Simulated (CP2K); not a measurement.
Input and output of a self-consistent single point for PtSe₂ (P1, 3 atoms in the cell) (CP2K)

Level of theory: LDA (Pade form), GPW, DZVP-MOLOPT-SR-GTH basis, GTH-PADE potentials (GTH_POTENTIALS) in CP2K 2026.2.

Input:

```
&GLOBAL
  PROJECT scf
  RUN_TYPE ENERGY_FORCE
  PRINT_LEVEL LOW
&END GLOBAL
&FORCE_EVAL
  METHOD Quickstep
  STRESS_TENSOR ANALYTICAL
  &DFT
    BASIS_SET_FILE_NAME BASIS_MOLOPT
    POTENTIAL_FILE_NAME GTH_POTENTIALS
    &QS
      METHOD GPW
      EPS_DEFAULT 1E-10
    &END QS
    &MGRID
      CUTOFF 500
      REL_CUTOFF 50
      NGRIDS 5
    &END MGRID
    &SCF
      SCF_GUESS ATOMIC
      EPS_SCF 1E-6
      MAX_SCF 100
      ADDED_MOS 6
      &DIAGONALIZATION
        ALGORITHM STANDARD
      &END DIAGONALIZATION
      &MIXING
        METHOD BROYDEN_MIXING
        ALPHA 0.3
        NBUFFER 10
        BETA 1
      &END MIXING
    &END SCF
    &KPOINTS
      SCHEME MONKHORST-PACK 5 5 3
    &END KPOINTS
    &XC
      &XC_FUNCTIONAL PADE
      &END XC_FUNCTIONAL
    &END XC
    &PRINT
      &MO
        EIGENVALUES T
        OCCUPATION_NUMBERS T
        NDIGITS 8
        FILENAME mo
        &EACH
          QS_SCF 0
        &END EACH
        ADD_LAST NUMERIC
      &END MO
      &MULLIKEN OFF
      &END MULLIKEN
    &END PRINT
  &END DFT
  &SUBSYS
    &CELL
      A 3.71731000 0.00000000 0.00000000
      B -1.85865500 3.21928500 0.00000000
      C 0.00000000 0.00000000 5.82007000
      PERIODIC XYZ
    &END CELL
    &COORD
      SCALED
      Pt      -0.01080800     0.00183400     0.00065600
      Se       0.66432700     0.32318100     0.77448200
      Se       0.34648100     0.67498500     0.22486300
    &END COORD
    &KIND Pt
      BASIS_SET DZVP-MOLOPT-SR-GTH
      POTENTIAL GTH-PADE-q18
    &END KIND
    &KIND Se
      BASIS_SET DZVP-MOLOPT-SR-GTH
      POTENTIAL GTH-PADE-q6
    &END KIND
  &END SUBSYS
  &PRINT
    &FORCES ON
    &END FORCES
    &STRESS_TENSOR ON
    &END STRESS_TENSOR
  &END PRINT
&END FORCE_EVAL
```

Output (repeated stretches shortened):

```
 GLOBAL| Method name                                                        CP2K
 GLOBAL| Project name                                                        scf
 GLOBAL| Run type                                                   ENERGY_FORCE

 TOTAL NUMBERS AND MAXIMUM NUMBERS

  Total number of            - Atomic kinds:                                   2
                             - Atoms:                                          3
                             - Shell sets:                                     3
                             - Shells:                                        18
                             - Primitive Cartesian functions:                 14
                             - Cartesian basis functions:                     59
                             - Spherical basis functions:                     52

  Maximum angular momentum of- Orbital basis functions:                        3
                             - Local part of the GTH pseudopotential:          2
                             - Non-local part of the GTH pseudopotential:      4

 SCF PARAMETERS         Density guess:                                    ATOMIC
                        max_scf:                                             100
                        max_diis:                                              4
                        eps_scf:                                        1.00E-06
                        eps_diis:                                       1.00E-01
                        eps_eigval:                                     1.00E-05
                        level_shift [a.u.]:                             0.000000
                        added MOs                                         6    0
                        Mixing method:                            BROYDEN_MIXING
                                                charge density mixing in g-space
                        No outer SCF

 Extrapolation method: initial_guess

 Number of electrons:                                                         30
 Number of occupied orbitals:                                                 15
 Number of molecular orbitals:                                                21

 Number of orbital functions:                                                 52
 Number of independent orbital functions:                                     52

 SCF WAVEFUNCTION OPTIMIZATION

  Step     Update method      Time    Convergence         Total energy    Change
     1 NoMix/Diag. 0.30E+00      -     0.55024448      -140.0332585204 -1.40E+02
     2 Broy./Diag. 0.30E+00      -     0.13530531      -141.5090467821 -1.48E+00
     3 Broy./Diag. 0.30E+00      -     0.04362947      -140.1653687890  1.34E+00
     4 Broy./Diag. 0.30E+00      -     0.01296181      -139.7654651068  4.00E-01
     5 Broy./Diag. 0.30E+00      -     0.00191263      -139.7552188622  1.02E-02
     6 Broy./Diag. 0.30E+00      -     0.00085282      -139.7526663203  2.55E-03
     7 Broy./Diag. 0.30E+00      -     0.00017452      -139.7484172202  4.25E-03
   [... 2 lines left out ...]
    10 Broy./Diag. 0.30E+00      -     0.00003587      -139.7497486752 -8.63E-05
    11 Broy./Diag. 0.30E+00      -     0.00000924      -139.7495460262  2.03E-04
    12 Broy./Diag. 0.30E+00      -     0.00000628      -139.7494835065  6.25E-05
    13 Broy./Diag. 0.30E+00      -     0.00000125      -139.7494657014  1.78E-05
    14 Broy./Diag. 0.30E+00      -     0.00000025      -139.7494634617  2.24E-06

  *** SCF run converged in    14 steps ***

  Electronic density on regular grids:        -29.9999999997        0.0000000003
  Core density on regular grids:               29.9999999967       -0.0000000033
  Total charge density on r-space grids:       -0.0000000030
  Total charge density g-space grids:          -0.0000000030

  Overlap energy of the core charge distribution:               0.00000000543875
  Self energy of the core charge distribution:               -222.62257214343231
  Core Hamiltonian energy:                                     49.68106754616058
  Hartree energy:                                              48.91218100191939
  Exchange-correlation energy:                                -15.72013987175776

  Total energy:                                              -139.74946346167135

 ENERGY| Total FORCE_EVAL ( QS ) energy [hartree]           -139.749463253967320

 FORCES| Atomic forces [hartree/bohr]
 FORCES|   Atom     x               y               z               |f|
 FORCES|      1  1.90959339E-02 -1.81727276E-03 -1.96439169E-03   1.92825311E-02
 FORCES|      2 -7.47461203E-03  6.32994973E-03  6.82723555E-03   1.19393984E-02
 FORCES|      3 -1.16212869E-02 -4.51264665E-03 -4.86278662E-03   1.33815165E-02
 FORCES| Sum     3.49256696E-08  3.03125703E-08  5.72444275E-08
 FORCES| Total atomic force                                       7.35906163E-08

 STRESS| Analytical stress tensor [bar]
 STRESS|                        x                   y                   z
 STRESS|      x       -3.73078011030E+04   3.16736017091E+03  -6.03645203334E+03
 STRESS|      y        3.16736017091E+03  -5.39416589274E+04  -1.61900223708E+04
 STRESS|      z       -6.03645203334E+03  -1.61900223708E+04  -5.78330893664E+04
 STRESS| 1/3 Trace                                            -4.96941831323E+04
```

The run converged in 14 iterations.

The starting cell comes from a database of computed structures (which also holds hypothetical and non-ambient phases and stackings), without a prior relaxation at this level. Its atoms were displaced at random from the sites of space group no. 164. Values carry the incompleteness of an atom-centred basis. With a pressure of about -5 GPa the cell is away from its equilibrium volume at this level.
